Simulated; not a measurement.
The starting structures come from a database of crystals and need not be the phases stable at ambient conditions.

 Where the default PAW files enter, the runs use the earlier of the program's two default sets.

**Evanescent states of Mg2FeH6 (Fm-3m, not sure to be the ambient phase, 9 atoms a cell, 7.1 Å³ an atom) along the normal of (001)**

Calculation: r2SCAN (plane waves, PAW).

The gap is the functional's own, uncorrected, and κ follows it; spin-orbit coupling is left out. Mid-gap values are interpolated between the computed energies.

Energies count from the valence-band top; κ is the least over a 8×8 mesh across the current.

| E (eV) | κ (1/Å) | where |
|---|---|---|
| 0.07 | 0.248 | off Γ |
| 0.20 | 0.491 | off Γ |
| 0.33 | 0.498 | off Γ |
| 0.46 | 0.488 | off Γ |
| 0.58 | 0.482 | off Γ |
| 0.71 | 0.478 | off Γ |
| 0.84 | 0.470 | off Γ |
| 0.97 | 0.465 | off Γ |
| 1.10 | 0.463 | off Γ |
| 1.24 | 0.461 | off Γ |
| 1.36 | 0.461 | off Γ |
| 1.50 | 0.463 | off Γ |
| 1.62 | 0.425 | off Γ |
| 1.75 | 0.383 | off Γ |
| 1.89 | 0.341 | off Γ |
| 2.02 | 0.298 | off Γ |
| 2.15 | 0.250 | off Γ |
| 2.27 | 0.194 | off Γ |
| 2.40 | 0.117 | off Γ |

### Question
How thick must the barrier be to attenuate the transmission by 10^4 when the electrodes' Fermi level lies at 1.75 eV, and what attenuation does that film give at 0.33 eV?

### Answer
d = 4 ln 10 / (2 × 0.383) = 12.0 Å. At 0.33 eV it gives 4 × 0.498/0.383 = 5.2 decades.
